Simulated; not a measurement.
An input for the program (PBEsol) and the part of its output that reports the quasi-harmonic study. Lengths are of the primitive cell. The run noted for some of its cells that some bands missed the eigensolver's tolerance. WC is a metal, whose carriers screen long-range electric fields, so the run's warning of a missing quadrupole term has no bearing here. Spin-orbit coupling is not included.

Input:
```yaml
crystal:
  lattice:
    - [2.8994346524, 0.0, 0.0]
    - [-1.4497173262, 2.5109840656, 0.0]
    - [0.0, 0.0, 2.8264313966]
  atoms:
    - { symbol: W, position: [0.0, 0.0, 0.0] }
    - { symbol: C, position: [0.6666666667, 0.3333333333, 0.5] }
kpoints:
  mp_grid: { grid: [12, 12, 12] }
hamiltonian:
  xc: pbesol
  pseudopotentials: { kind: paw }
scf:
  occupations: { method: methfessel_paxton, width: 0.15 }
phonons:
  method: dfpt
  qmesh: [4, 4, 3]
  temperatures: { t_max: 1000, t_step: 25 }
  thermal_expansion: {}
checkpoint:
  write: run
```

```
--- Thermal expansion: 16 cells in 3 rounds, 0 GPa ---
  no lower state was reached at cell 6; its state was not examined: fill_not_monotonic
  without vibrations: a 2.89877, b 2.89877, c 2.82763 Å, V 20.5770 Å³, B 407.46 GPa
  at 0 K: a 2.90306, b 2.90306, c 2.83273 Å, V 20.6752 Å³, B 401.79 GPa
  zero-point expansion: a +0.148, b +0.148, c +0.180, V +0.477 %
      T/K        a/Å        b/Å        c/Å       V/Å³ | expansion of a, b, c, V (1e-6/K)   | that of V in the mean from 25 °C | C_P, C_V (J/mol K of the cell) | B_T, B_S (GPa)
     0.00    2.90306    2.90306    2.83273    20.6752 |    0.00    0.00    0.00    0.00 |    5.35 |     0.000     0.000 |   401.79   401.79
   100.00    2.90320    2.90320    2.83282    20.6777 |    1.36    1.36    0.93    3.64 |    7.42 |    13.126    13.119 |   401.40   401.60
   200.00    2.90380    2.90380    2.83327    20.6896 |    2.70    2.70    2.25    7.64 |    9.14 |    26.415    26.356 |   399.92   400.80
   298.15    2.90471    2.90471    2.83405    20.7082 |    3.58    3.58    3.29   10.45 |       - |    35.215    35.053 |   397.78   399.61
   375.00    2.90556    2.90556    2.83483    20.7260 |    4.03    4.03    3.83   11.88 |   11.22 |    39.623    39.362 |   395.86   398.49
   475.00    2.90679    2.90679    2.83598    20.7521 |    4.41    4.41    4.28   13.11 |   11.98 |    43.286    42.885 |   393.22   396.90
   575.00    2.90811    2.90811    2.83724    20.7802 |    4.67    4.67    4.57   13.91 |   12.55 |    45.593    45.049 |   390.49   395.20
   675.00    2.90950    2.90950    2.83857    20.8097 |    4.85    4.85    4.77   14.47 |   13.01 |    47.147    46.460 |   387.71   393.44
   775.00    2.91093    2.91093    2.83995    20.8403 |    4.99    4.99    4.92   14.90 |   13.38 |    48.266    47.435 |   384.89   391.63
   875.00    2.91240    2.91240    2.84136    20.8718 |    5.11    5.11    5.03   15.25 |   13.69 |    49.120    48.144 |   382.04   389.79
   975.00    2.91390    2.91390    2.84281    20.9039 |    5.20    5.20    5.13   15.54 |   13.96 |    49.809    48.685 |   379.17   387.93
  1000.00    2.91428    2.91428    2.84317    20.9121 |    5.23    5.23    5.15   15.61 |   14.03 |    49.963    48.802 |   378.45   387.46
  stiffness (GPa) against the strains that keep the symmetry, 3 along the crystal's axis
    without vibrations: C11 + C12 986.98, C13 181.42, C33 1001.31
  the static fit leaves 0.000 meV an atom of the energies and, of the stresses, 0.002 GPa of each cell's largest along a strain (root mean squares over the cells), whose Pulay part it has at -0.026 GPa
  vibrations' free energy: its fit passes through its cells
  the electrons' free energy at temperature is in it; its fit leaves 0.0021 meV an atom at the most
  free energies summed between the sampled wave vectors
  estimated error of the fitted expansion in any direction: up to 0.125e-6/K, at 1000 K (an estimate, not a bound: it was exceeded on models of known expansion)
  by sums over the sampled wave vectors an expansion of the volume parts by up to 0.12e-6/K
  by a static energy of one degree less an expansion of the volume parts by up to 0.00e-6/K
  eigensolver_not_converged in the phonons of 6 cells: 6, 7, 8, 9, 10, 11
```

Warnings of the run: phonon_interpolation_lacks_quadrupole_term, thermal_expansion_settings.

Cost: about 100 core-minutes (a rough figure).

The crystal is held in this phase throughout; melting and phase transitions are not modelled.

The program is a code for electronic structure.
